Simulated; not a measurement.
Functionals compared on a constructed model of the (100) surface of fcc Ag, a pseudomorphic layer of Ru in the host's stacking (bottom of the slab: a bare face, its two planes held), in the program (plane waves, PAW). The structure was relaxed with PBE; the other rows are single points on it. Cutoff 420 eV (500 eV for r2SCAN).

Slab: 7 atoms, 12.6 Å thick at the start; k 13x13x1, smearing 0.1 eV, dipole-corrected; 2 atoms held, the rest relaxed; symmetry of the start imposed; no spin-orbit, no U. All rows are without spin, though a Ru monolayer on Ag(100) may well be ferromagnetic, so the work functions are those of the non-magnetic state. It is one candidate, not shown to be the stable structure of the face. These notes are the PBE run's.

```
functional  work function of the top face (eV)  rough cost of the single point
----------  ----------------------------------  ------------------------------
PBE                                       5.06                               –
RPBE                                      4.89         roughly 21 core-seconds
r2SCAN                                    5.09  around 50 core-seconds (rough)
```

The program is a quantum-chemistry and plane-wave code.
